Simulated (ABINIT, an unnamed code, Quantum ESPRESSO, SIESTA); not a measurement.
Code comparison for InN (F-43m, 2 atoms in the cell)

Self-consistent single point.

```
CELL_PARAMETERS angstrom
      0.00000     2.44413     2.44413
      2.44413     0.00000     2.44413
      2.44413     2.44413     0.00000
ATOMIC_POSITIONS crystal
  In 0.00000 0.00000 0.00000
  N  0.25000 0.25000 0.25000
```

All programs got the same cell, k-point mesh and kind of occupations (in the unnamed code's words: kpoints.mp_grid.grid = 15 15 15; scf.occupations.method = fermi_dirac; scf.occupations.width = 0.1 eV); potentials, basis and cutoffs are each program's usual ones.

```
code                                                                                                                                model  pressure (GPa)  k-points       cutoff
----------------  -----------------------------------------------------------------------------------------------------------------------  --------------  --------  -----------
unnamed                                                                                                            PBE, default PAW files           14.38       120      default
Quantum ESPRESSO                                                                           PBE, GBRV 1.5 ultrasoft (PBE) pseudopotentials           13.04       120        40 Ry
SIESTA            GGA PBE, numerical atomic orbitals DZP, PseudoDojo PBE standard norm-conserving potentials (rewritten from UPF to PSML)           17.56      1688  grid 300 Ry
ABINIT                                                                                                        PBE, PAW (JTH v2.0 PBE PAW)           14.07       120        26 Ha
```

No clean gap comes from the unnamed code, Quantum ESPRESSO, SIESTA and ABINIT: levels at the Fermi energy touch, overlap or are partly filled at this smearing.

The spread over the programs that give each value: pressure within 4.52 GPa.

The starting cell comes from a database of computed structures (which also holds hypothetical and non-ambient phases and stackings), without a prior relaxation at this level. Its lattice was rescaled by a random factor within 2.5 % of one. On the unnamed code's run: In the base run, with a pressure of about 15 GPa the cell is away from its equilibrium volume at this level. The run gives no clean gap (levels at the Fermi energy touch, overlap or are partly filled at this smearing), which alone does not show that the compound is a metal.

Q: Why do the programs differ, and what cannot be compared?

A: Differences of this kind can come from the potentials, where these differ, and from what each basis and cutoff leave unconverged. The zero of total energies and Fermi levels follows the potentials and each program's conventions, so they are not compared here. SIESTA uses small atom-centred bases, whose incompleteness enters pressures, forces and empty levels differently from a plane-wave cutoff. The unnamed code's pressure is given at a fixed set of plane waves, as the other plane-wave codes print theirs; with its correction for the finite basis it is 14.78 GPa (the shift of 0.40 GPa shows how far the cutoff is from converged). The programs reduce the same mesh by symmetry to different extents, which changes the work and not the result. In the pressure, Quantum ESPRESSO (by 1.04) and SIESTA (by 3.49) lie more than 1 GPa from the median of the plane-wave programs.

Left out of this page: GPAW and FLEUR (not drawn, or without a comparable value).

Keys are those of the unnamed code.
